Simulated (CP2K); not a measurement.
A user runs CP2K on TcO2 (P4_2/mnm, 6 atoms in the cell) and asks whether the run is sound. The aim is a self-consistent single point with DFT LDA (Pade form), GPW, DZVP-MOLOPT-SR-GTH basis, GTH-PADE potentials (GTH_POTENTIALS).

Cell that was meant: a = 4.8780 Å, b = 4.8780 Å, c = 2.7875 Å, α = 90.00°, β = 90.00°, γ = 90.00°.

Part of the input:

```
      EPS_DEFAULT 1E-10
    &END QS
    &MGRID
      CUTOFF [eV] 500
      REL_CUTOFF 40
      NGRIDS 5
    &END MGRID
```

Output (repeated stretches shortened):

```
 GLOBAL| Method name                                                        CP2K
   [... lines left out ...]
                        No outer SCF

 Extrapolation method: initial_guess

 Number of electrons:                                                         54
 Number of occupied orbitals:                                                 27
 Number of molecular orbitals:                                                37

 Number of orbital functions:                                                104
 Number of independent orbital functions:                                    104
 SCF WAVEFUNCTION OPTIMIZATION

  Step     Update method      Time    Convergence         Total energy    Change
     1 NoMix/Diag. 0.20E+00      -    10.96413712      -199.3701567230 -1.99E+02
     2 Broy./Diag. 0.20E+00      -     0.31528701      -190.7314641223  8.64E+00
     3 Broy./Diag. 0.20E+00      -     2.12066905      -198.6940395820 -7.96E+00
     4 Broy./Diag. 0.20E+00      -     0.51975769      -199.5725454831 -8.79E-01
     5 Broy./Diag. 0.20E+00      -     0.23985132      -200.6774016335 -1.10E+00
     6 Broy./Diag. 0.20E+00      -     0.14292083      -201.6843700013 -1.01E+00
   [... 9 lines left out ...]
    16 Broy./Diag. 0.20E+00      -     0.00005257      -201.4590219328 -1.08E-03
    17 Broy./Diag. 0.20E+00      -     0.00001304      -201.4591804674 -1.59E-04
    18 Broy./Diag. 0.20E+00      -     0.00001577      -201.4590270003  1.53E-04
    19 Broy./Diag. 0.20E+00      -     0.00000041      -201.4590054242  2.16E-05
  *** SCF run converged in    19 steps ***

  Overlap energy of the core charge distribution:               0.00000000000945
  Self energy of the core charge distribution:               -459.26324341058893
  Core Hamiltonian energy:                                    122.75240143643894
  Hartree energy:                                             166.91730514452183
  Exchange-correlation energy:                                -31.86146650991824
  Smearing free energy correction:                             -0.00400208730301
  Fermi energy:                                                 0.39669221508992

  Total energy:                                              -201.45900542421450
  Total energy (extrapolated to sigma->0):                   -201.45700438056301

   [... lines left out ...]
 STRESS|                        x                   y                   z
 STRESS|      x       -3.69411872834E+07  -1.98805555196E+04  -6.14780327363E+03
 STRESS|      y       -1.98805555196E+04  -3.69411872754E+07  -6.14780327369E+03
 STRESS|      z       -6.14780327363E+03  -6.14780327369E+03  -2.43254446107E+07
 STRESS| 1/3 Trace                                            -3.27359397232E+07
```

**Question.** Is anything amiss in this input, and did it matter?

**Answer.** The run is not sound. The fault is an energy in the wrong unit. The tag [eV] makes CP2K read the cutoff as 500 eV, where 500 Ry was meant. As 1 Ry is 13.6 eV, the density grid is far too coarse. To fix it, drop the tag: a bare number is read in Ry here. The run converged in 19 iterations without an error; against the sound input the free energy rises by 109 eV/atom, the pressure goes from -18.68 to -3274 GPa and the largest force goes from 0.199 to 2495 eV/Å.

An input that runs soundly differs in these lines (not the only fix; some lines may just follow from the change or write a value another way):
```diff
-      CUTOFF [eV] 500
+      CUTOFF 500
```

With that input, the run converged in 18 iterations: free energy E − TS -6136.7127 eV; Fermi level (on the code's own zero) 9.83 eV; pressure -18.68 GPa; largest force (vector length) 0.199 eV/Å (DFT LDA (Pade form), GPW, DZVP-MOLOPT-SR-GTH basis, GTH-PADE potentials (GTH_POTENTIALS)).

On the sound input: the starting cell comes from a database of computed structures (which also holds hypothetical and non-ambient phases and stackings), without a prior relaxation at this level. Its lattice was rescaled by a random factor within 2.5 % of one. Spin polarisation is off. Values carry the incompleteness of an atom-centred basis. With a pressure of about -19 GPa the cell is away from its equilibrium volume at this level.
